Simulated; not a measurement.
A run: SrTiO3 with a change (biaxial strain +0.47 %, plane normal [111], relaxed out of plane); PBE (PAW, scalar-relativistic without spin-orbit coupling).

Input:

Input:
```yaml
crystal:
  lattice:
    - [5.5931759759, 0, 0]
    - [2.796587988, 4.843832483, 0]
    - [2.796587988, -1.6146108277, 2.2673818352]
  atoms:
    - { symbol: Sr, position: [0, 0, 0] }
    - { symbol: Ti, position: [0, 0.5, 0.5] }
    - { symbol: O, position: [0, 0.5, 0] }
    - { symbol: O, position: [0.5, 0.5, 0] }
    - { symbol: O, position: [0.5, 0, 0] }
basis: { ecutwfc: 420, ecutrho_ratio: 4, xc_grid: 2, fft_grid_basis: typed }
kpoints: { mp_grid: { grid: [8, 8, 8] } }
hamiltonian:
  xc: pbe
  dispersion: none
  pseudopotentials: { kind: paw }
scf: { occupations: { method: fermi_dirac, width: 0.05 } }
relax: { f_tol: 0.005, max_steps: 50, cell: { stress_tol: 0.01, fix: [a, b, gamma] } }
output: { forces: true, stress: true }
checkpoint: { write: state.ck, write_every: 1000 }
```

Output (explanatory and most iteration lines left out):

```
Relaxation: its limit of steps is 50 (relax.max_steps)
Pseudopotential: Sr, paw, valence charge 10
Pseudopotential: Ti, paw, valence charge 12
Pseudopotential: O, paw, valence charge 6
Crystal: 5 atoms, lattice volume = 61.429 Å³
Basis set: ecut = 420 eV, 1213 PW (Γ), exchange–correlation on 80×80×54 points (8 copies of the dense FFT grid, shifted against one another)
Bands: 25, of which v1, the nominal top of the filled ones, is band 20 counted from 1 (19 counted from 0)
Symmetry: 12 space group operations
Space group: R-3m (ITA 166), of the structure as read, at distance tolerance 3.9e-5 Å
k-points: 65 of 512
Functional: x = pbe(κ = 0.804, μ = 0.2195149727645171), c = pbe(β = 0.06672455060314922)
SCF iter   1: F=—  HF=-7754.482089 eV  |F-HF|=—  |Δ(HF+E_count)|=         —  Δρ=1.99e-3  dr2=1.53e-3  ethr=1.77e-3  ⟨swp⟩=7.3  Hψ=8397  notcnv=0
SCF iter   2: F=—  HF=-7754.484451 eV  |F-HF|=—  |Δ(HF+E_count)|=   2.36e-3  Δρ=9.08e-4  dr2=2.40e-4  ethr=3.83e-6  ⟨swp⟩=3.2  Hψ=3517  notcnv=0
SCF 1 converged in 6 iterations: F = -7754.484587 eV  dr2 = 4.18e-8
relax step   1: F+E_penalty+E_count = -7754.48458722 eV  Δ(F+E_penalty+E_count) = +0.000e0 eV  max|allowed force component| = 1.094e-29 eV/Å  Δτ_max = 0.0000 Å  P = -1.177 GPa  Ω = 61.429 Å³  fix = [a, b, gamma]  reactions: a -1.688, b -1.688 GPa  (6 SCF iters, dr2 threshold 1.00e-7 eV, accepted)
[... steps on the carried basis left out ...]
relax step   3: F+E_penalty+E_count = -7754.48470469 eV  Δ(F+E_penalty+E_count) = +2.529e-5 eV  max|allowed force component| = 7.363e-30 eV/Å  Δτ_max = 0.0000 Å  P = -1.094 GPa  Ω = 61.399 Å³  energy of the carried Pulay correction = +1.031e-4 eV  fix = [a, b, gamma]  reactions: a -1.642, b -1.642 GPa  (6 SCF iters, dr2 threshold 3.92e-9 eV, accepted)
Crystal: 5 atoms, lattice volume = 61.399 Å³
SCF iter   1: F=—  HF=-7754.484598 eV  |F-HF|=—  |Δ(HF+E_count)|=         —  Δρ=6.16e-6  dr2=1.08e-8  ethr=3.65e-7  ⟨swp⟩=3.9  Hψ=12876  notcnv=0
SCF iter   2: F=—  HF=-7754.484604 eV  |F-HF|=—  |Δ(HF+E_count)|=   5.83e-6  Δρ=3.49e-6  dr2=4.56e-9  ethr=2.71e-11  ⟨swp⟩=4.0  Hψ=4486  notcnv=0
SCF 4 converged in 7 iterations: F = -7754.484604 eV  dr2 = 1.66e-13
SCF converged after 7 iterations
Free energy (F): -7754.484604 eV
Internal energy: -7754.484604 eV  (E = F + TS)
E sigma→0 (E₀):  -7754.484604 eV
Fermi energy:    10.498058 eV
--- Forces (eV/Å), atoms counted from 1 ---
  atom   1  Sr     0.00000000     0.00000000     0.00000000
  atom   2  Ti    -0.00000000     0.00000000     0.00000000
  atom   3  O      0.00000000     0.00000000     0.00000000
  atom   4  O     -0.00000000    -0.00000000    -0.00000000
  atom   5  O      0.00000000     0.00000000     0.00000000
--- Stress (GPa, compression-positive) ---
       -1.643480       0.000000       0.000000
        0.000000      -1.643480      -0.000000
        0.000000      -0.000000      -0.005340
  P = ⅓ Tr σ = -1.0974 GPa (-10.974 kbar)
--- Relaxed structure (3 steps of the walk, 3 accepted, 1 SCFs on fresh bases) ---
  cell:  # Å, volume = 61.3993 Å³
    - [5.593175975919504, -2.886753037338285e-11, -8.222669255133181e-11]
    - [2.796587987984752, 4.843832482968676, -5.5081031916751325e-12]
    - [2.796587987984736, -1.614610827692129, 2.266293271172683]
  atoms:
    - { symbol: Sr, position: [-4.98231614650557e-38, -3.5455220354021144e-38, -4.4239946579742714e-38] }
    - { symbol: Ti, position: [5.551115123125783e-17, 0.5, 0.5] }
    - { symbol: O, position: [1.8892630674383104e-17, 0.5, 1.0097419586828951e-27] }
    - { symbol: O, position: [0.5000000000000001, 0.5, 3.2311742677852644e-27] }
    - { symbol: O, position: [0.5, 0.0, 3.2311742677852644e-27] }
```

Stability against distortions was not tested. All final runs are without spin polarisation. The cell was made from SrTiO3 in the cubic perovskite structure (space group Pm-3m, No. 221) by this change: biaxial strain +0.47 %, plane normal [111], relaxed out of plane. Many cubic perovskites are stable only at high temperature; tilts and polar distortions were not tested.
